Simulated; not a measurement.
**Refining one setting for SiC (F-43m, 2 atoms in the cell)**

```yaml
crystal:
  lattice:
    - [0.00000, 2.13933, 2.13933]
    - [2.13933, 0.00000, 2.13933]
    - [2.13933, 2.13933, 0.00000]
  atoms:
    - { symbol: Si, position: [0.25000, 0.25000, 0.25000] }
    - { symbol: C, position: [0.00000, 0.00000, 0.00000] }
```

Method: PBE (plane waves, PAW).

The starting cell comes from a database of computed structures (which also holds hypothetical and non-ambient phases and stackings), without a prior relaxation at this level. Its lattice was rescaled by a random factor within 2.5 % of one. In the base run, with a pressure of about 17 GPa the cell is away from its equilibrium volume at this level. The program's pressure includes its estimate of the finite-basis (Pulay) stress. The conduction band has its minimum at X, which the odd meshes miss, so their gaps come out too large.

Held fixed: hamiltonian.xc = pbe; hamiltonian.pseudopotentials = {kind: paw} (the program's default PAW files); scf.occupations.method = fixed.

ΔF is the free energy per atom less that of the last row (32 32 32).

```json
[
 {"kpoints.mp_grid.grid": "1 1 1", "ΔF (meV/atom)": "9233.7", "pressure (GPa)": "57.51", "gap on the mesh (eV)": "5.904", "k-points": "1", "iterations": "7"},
 {"kpoints.mp_grid.grid": "2 2 2", "ΔF (meV/atom)": "1279.9", "pressure (GPa)": "26.71", "gap on the mesh (eV)": "0.876", "k-points": "3", "iterations": "7"},
 {"kpoints.mp_grid.grid": "3 3 3", "ΔF (meV/atom)": "257.5", "pressure (GPa)": "18.93", "gap on the mesh (eV)": "2.536", "k-points": "4", "iterations": "6"},
 {"kpoints.mp_grid.grid": "4 4 4", "ΔF (meV/atom)": "64.6", "pressure (GPa)": "17.56", "gap on the mesh (eV)": "1.259", "k-points": "8", "iterations": "6"},
 {"kpoints.mp_grid.grid": "5 5 5", "ΔF (meV/atom)": "18.1", "pressure (GPa)": "17.24", "gap on the mesh (eV)": "1.790", "k-points": "10", "iterations": "6"},
 {"kpoints.mp_grid.grid": "6 6 6", "ΔF (meV/atom)": "5.5", "pressure (GPa)": "17.14", "gap on the mesh (eV)": "1.301", "k-points": "16", "iterations": "6"},
 {"kpoints.mp_grid.grid": "7 7 7", "ΔF (meV/atom)": "1.81", "pressure (GPa)": "17.10", "gap on the mesh (eV)": "1.560", "k-points": "20", "iterations": "6"},
 {"kpoints.mp_grid.grid": "9 9 9", "ΔF (meV/atom)": "0.19", "pressure (GPa)": "17.08", "gap on the mesh (eV)": "1.461", "k-points": "35", "iterations": "6"},
 {"kpoints.mp_grid.grid": "11 11 11", "ΔF (meV/atom)": "0.02", "pressure (GPa)": "17.08", "gap on the mesh (eV)": "1.410", "k-points": "56", "iterations": "6"},
 {"kpoints.mp_grid.grid": "13 13 13", "ΔF (meV/atom)": "0.01", "pressure (GPa)": "17.07", "gap on the mesh (eV)": "1.381", "k-points": "84", "iterations": "6"},
 {"kpoints.mp_grid.grid": "15 15 15", "ΔF (meV/atom)": "-0.01", "pressure (GPa)": "17.08", "gap on the mesh (eV)": "1.363", "k-points": "120", "iterations": "6"},
 {"kpoints.mp_grid.grid": "17 17 17", "ΔF (meV/atom)": "0.00", "pressure (GPa)": "17.08", "gap on the mesh (eV)": "1.350", "k-points": "165", "iterations": "6"},
 {"kpoints.mp_grid.grid": "21 21 21", "ΔF (meV/atom)": "0.00", "pressure (GPa)": "17.07", "gap on the mesh (eV)": "1.335", "k-points": "286", "iterations": "6"},
 {"kpoints.mp_grid.grid": "26 26 26", "ΔF (meV/atom)": "0.00", "pressure (GPa)": "17.07", "gap on the mesh (eV)": "1.307", "k-points": "511", "iterations": "6"},
 {"kpoints.mp_grid.grid": "32 32 32", "ΔF (meV/atom)": "0.00", "pressure (GPa)": "17.07", "gap on the mesh (eV)": "1.307", "k-points": "897", "iterations": "6"}
]
```

Gap on the mesh within 0.01 eV of the last row: from kpoints.mp_grid.grid = 26 26 26 on; the one before it is off by 0.028 eV. That late point comes from the odd meshes, which close in on X only slowly. Even meshes contain X, and 6 6 6 already gives 1.301 eV against 1.307 eV in the last row.

Energy within 10 meV/atom of the last row: from kpoints.mp_grid.grid = 6 6 6 on; the one before it is off by 18 meV/atom.

Gaps are taken between levels on the mesh.

Keys are those of the program.
